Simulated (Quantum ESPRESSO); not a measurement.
Output of a Quantum ESPRESSO run (abridged):

```
     G-vector sticks info
     --------------------
     sticks:   dense  smooth     PW     G-vecs:    dense   smooth      PW
     Sum        2901    2329    641               185783   133049   18997

     bravais-lattice index     =            9
     lattice parameter (alat)  =      21.1121  a.u.
     unit-cell volume          =    3892.1287 (a.u.)^3
     number of atoms/cell      =           16
     number of atomic types    =            2
     number of electrons       =       200.00
     number of Kohn-Sham states=          120
     kinetic-energy cutoff     =      40.0000  Ry
     charge density cutoff     =     200.0000  Ry
     scf convergence threshold =      1.0E-10
     mixing beta               =       0.7000
     number of iterations used =            8  plain     mixing
     Exchange-correlation= SLA  PW   PSX  PSC
                           (   1   4  10   8   0   0   0)

     crystal axes: (cart. coord. in units of alat)
               a(1) = (   0.500000   0.410034   0.000000 )
               a(2) = (  -0.500000   0.410034   0.000000 )
               a(3) = (   0.000000   0.000000   1.008721 )

     reciprocal axes: (cart. coord. in units 2 pi/alat)
               b(1) = (  1.000000  1.219412 -0.000000 )
               b(2) = ( -1.000000  1.219412  0.000000 )
               b(3) = (  0.000000 -0.000000  0.991354 )

     ./ba_pbesol_v1.uspp.F.UPF
     Pseudo is Ultrasoft + core correction, Zval = 10.0
     Using radial grid of  907 points,  7 beta functions with:
     Q(r) pseudized with  6 coefficients,  rinner =    1.700   1.700   1.700
                                                       1.700   1.700   1.700
                                                       1.700

     ./sn_pbesol_v1.4.uspp.F.UPF
     Pseudo is Ultrasoft + core correction, Zval = 14.0
     Using radial grid of  891 points,  6 beta functions with:
   [... lines left out ...]
        14        Sn     tau(  14) = ( -0.9768900  0.4046500 -0.7500000  )
        15        Sn     tau(  15) = ( -0.4465200  0.5534800 -0.2500000  )
        16        Sn     tau(  16) = ( -0.5534800  0.4465200 -0.7500000  )

     number of k points=     8  Methfessel-Paxton smearing, width (Ry)=  0.0037
                       cart. coord. in units 2pi/alat
        k(    1) = (   0.0000000   0.0000000   0.0000000), wk =   0.1111111
        k(    2) = (   0.0000000   0.0000000  -0.4956770), wk =   0.1111111
        k(    3) = (  -0.3333333   0.4064707   0.0000000), wk =   0.4444444
        k(    4) = (  -0.3333333   0.4064707  -0.4956770), wk =   0.4444444
        k(    5) = (   0.0000000   0.8129413   0.0000000), wk =   0.2222222
        k(    6) = (   0.0000000   0.8129413  -0.4956770), wk =   0.2222222
        k(    7) = (   0.6666667  -0.0000000   0.0000000), wk =   0.2222222
        k(    8) = (   0.6666667  -0.0000000  -0.4956770), wk =   0.2222222

     Dense  grid:   185783 G-vectors     FFT dimensions: (  64,  64,  96)

     Smooth grid:   133049 G-vectors     FFT dimensions: (  60,  60,  90)

     Initial potential from superposition of free atoms

     starting charge     189.9167, renormalised to     200.0000

     negative rho (up, down):  6.135E-01 0.000E+00
     Self-consistent Calculation

     iteration #  1     ecut=    40.00 Ry     beta= 0.70
     Davidson diagonalization with overlap

---- Real-time Memory Report at c_bands before calling an iterative solver
          1122 MiB given to the printing process from OS
           457 MiB allocation reported by mallinfo(arena+hblkhd)
------------------
     ethr =  1.00E-02,  avg # of iterations =  2.6

     negative rho (up, down):  5.339E-01 0.000E+00

     total energy              =   -2009.18322323 Ry
     estimated scf accuracy    <       5.45531263 Ry

     iteration #  2     ecut=    40.00 Ry     beta= 0.70
     Davidson diagonalization with overlap

---- Real-time Memory Report at c_bands before calling an iterative solver
          1511 MiB given to the printing process from OS
           505 MiB allocation reported by mallinfo(arena+hblkhd)
------------------
     ethr =  2.73E-03,  avg # of iterations =  2.0

     negative rho (up, down):  5.300E-01 0.000E+00

     total energy              =   -2010.64997115 Ry
   [... lines left out ...]
     estimated scf accuracy    <       0.20899115 Ry

   [... 11 blocks of this kind left out ...]

     iteration # 15     ecut=    40.00 Ry     beta= 0.70
     Davidson diagonalization with overlap

---- Real-time Memory Report at c_bands before calling an iterative solver
          1545 MiB given to the printing process from OS
           538 MiB allocation reported by mallinfo(arena+hblkhd)
------------------
     ethr =  2.48E-13,  avg # of iterations =  2.0

     negative rho (up, down):  5.304E-01 0.000E+00

     total energy              =   -2010.91135048 Ry
     estimated scf accuracy    <          1.3E-10 Ry

     iteration # 16     ecut=    40.00 Ry     beta= 0.70
     Davidson diagonalization with overlap

---- Real-time Memory Report at c_bands before calling an iterative solver
          1545 MiB given to the printing process from OS
           538 MiB allocation reported by mallinfo(arena+hblkhd)
------------------
     ethr =  1.00E-13,  avg # of iterations =  4.0

     negative rho (up, down):  5.304E-01 0.000E+00
     End of self-consistent calculation

          k = 0.0000 0.0000 0.0000 ( 16627 PWs)   bands (ev):

   -19.3848 -19.3740 -19.3698 -19.3603 -19.3575 -19.3572 -12.5405 -12.5404
   -12.5217 -12.5201 -12.5139 -12.5121 -12.5111 -12.5087 -12.4596 -12.4589
   -12.4379 -12.4357 -12.4313 -12.4304 -12.4277 -12.4272 -12.4119 -12.4010
   -12.3822 -12.3814 -12.3622 -12.3605 -12.3495 -12.3491 -12.3477 -12.3467
   -12.3415 -12.3414 -12.3266 -12.3263 -12.3125 -12.3123 -12.3022 -12.3009
   -12.2902 -12.2881 -12.2836 -12.2827 -12.2721 -12.2721 -12.2595 -12.2587
   -12.2578 -12.2530 -12.2528 -12.2452 -12.2343 -12.2329 -12.1924 -12.1905
    -4.7560  -4.7252  -4.7204  -4.7114  -4.6982  -4.6840  -4.6801  -4.6435
    -4.6038  -4.5880  -4.5669  -4.5567  -4.5506  -4.5368  -4.5328  -4.5069
    -4.5037  -4.4923  -0.9543  -0.6093   1.3951   1.7371   1.8659   1.8731
     2.5681   2.7095   3.3587   3.4286   5.3644   5.7675   6.4808   6.5235
     6.5262   6.5360   6.6287   7.0187   7.1004   7.2649   7.5278   7.8807
     8.0165   8.0181   8.4230   8.7552   8.8266   9.5432   9.6380   9.9360
    10.1254  10.1455  10.2010  10.4595  10.7551  10.9803  11.0456  11.1101
    11.1392  11.3390  11.4611  11.4658  11.5822  11.6164  11.9164  11.9855

     occupation numbers
     1.0000   1.0000   1.0000   1.0000   1.0000   1.0000   1.0000   1.0000
     1.0000   1.0000   1.0000   1.0000   1.0000   1.0000   1.0000   1.0000
     1.0000   1.0000   1.0000   1.0000   1.0000   1.0000   1.0000   1.0000
     1.0000   1.0000   1.0000   1.0000   1.0000   1.0000   1.0000   1.0000
     1.0000   1.0000   1.0000   1.0000   1.0000   1.0000   1.0000   1.0000
     1.0000   1.0000   1.0000   1.0000   1.0000   1.0000   1.0000   1.0000
     1.0000   1.0000   1.0000   1.0000   1.0000   1.0000   1.0000   1.0000
     1.0000   1.0000   1.0000   1.0000   1.0000   1.0000   1.0000   1.0000
     1.0000   1.0000   1.0000   1.0000   1.0000   1.0000   1.0000   1.0000
     1.0000   1.0000   1.0000   1.0000   1.0000   1.0000   1.0000   1.0000
     1.0000   1.0000   1.0000   1.0000   1.0000   1.0000   1.0000   1.0000
     1.0000   1.0000   1.0000   1.0000   1.0000   1.0000   1.0000   1.0000
   [... lines left out ...]
     the Fermi energy is     8.8259 ev
!    total energy              =   -2010.91135048 Ry
   [... lines left out ...]
     atom    5 type  1   force =     0.00000000    0.00358049    0.00000000
     atom    6 type  1   force =    -0.00000000   -0.00358049    0.00000000
     atom    7 type  2   force =    -0.00000000    0.00304964   -0.00560352
     atom    8 type  2   force =     0.00000000   -0.00304964    0.00560352
     atom    9 type  2   force =     0.00000000   -0.00304964   -0.00560352
     atom   10 type  2   force =     0.00000000    0.00304964    0.00560352
     atom   11 type  2   force =     0.00287528   -0.00143788    0.00000000
     atom   12 type  2   force =    -0.00287528    0.00143788   -0.00000000
     atom   13 type  2   force =     0.00287528    0.00143788   -0.00000000
     atom   14 type  2   force =    -0.00287528   -0.00143788    0.00000000
     atom   15 type  2   force =     0.00000000   -0.00312728    0.00000000
     atom   16 type  2   force =     0.00000000    0.00312728    0.00000000

     Total force =     0.015791     Total SCF correction =     0.000020

     negative rho (up, down):  5.304E-01 0.000E+00
          total   stress  (Ry/bohr**3)                   (kbar)     P=      -19.55
  -0.00013730  -0.00000000   0.00000000          -20.20       -0.00        0.00
  -0.00000000  -0.00014106   0.00000000           -0.00      -20.75        0.00
   0.00000000   0.00000000  -0.00012036            0.00        0.00      -17.71

   JOB DONE.
```

Question: Reconstruct the input of this run.

Answer: Other spellings and defaults could give the same log, and not every line can be read from it. The input that was run (DFT, PBEsol, plane waves, GBRV 1.5 ultrasoft (PBESOL) pseudopotentials):

```fortran
&control
  calculation = 'scf',
  prefix = 'ba3sn5',
  outdir = './work',
  pseudo_dir = './',
  verbosity = 'high',
  tprnfor = .true.,
  tstress = .true.,
/
&system
  ibrav = 9,
  A = 11.17206000,
  B = 9.16184200,
  C = 11.26949700,
  nat = 16,
  ntyp = 2,
  ecutwfc = 40,
  ecutrho = 200,
  occupations = 'smearing',
  smearing = 'methfessel-paxton',
  degauss = 0.0036749,
/
&electrons
  conv_thr = 1e-10,
/
ATOMIC_SPECIES
Ba   137.3270  ba_pbesol_v1.uspp.F.UPF
Sn   118.7100  sn_pbesol_v1.4.uspp.F.UPF
ATOMIC_POSITIONS angstrom
Ba   -7.89674717    0.00000000   -5.63474850
Ba   -3.27531283    0.00000000   -5.63474850
Ba   -3.27531283    0.00000000    0.00000000
Ba   -7.89674717    0.00000000    0.00000000
Ba   -5.58603000    3.21241666   -8.45212275
Ba   -5.58603000   -3.21241666   -2.81737425
Sn   -5.58603000    2.77154882   -4.93378579
Sn   -5.58603000   -2.77154882   -6.33571121
Sn   -5.58603000   -2.77154882  -10.56853429
Sn   -5.58603000    2.77154882   -0.70096271
Sn   -3.45473611   -2.62138623   -8.45212275
Sn   -7.71732389    2.62138623   -2.81737425
Sn   -3.45473611    2.62138623   -2.81737425
Sn   -7.71732389   -2.62138623   -8.45212275
Sn   -5.58603000    0.48997531   -2.81737425
Sn   -5.58603000   -0.48997531   -8.45212275
K_POINTS automatic
3 3 2  0 0 0
```

The starting cell comes from a database of computed structures (which also holds hypothetical and non-ambient phases and stackings), without a prior relaxation at this level. Its lattice was rescaled by a random factor within 2.5 % of one.
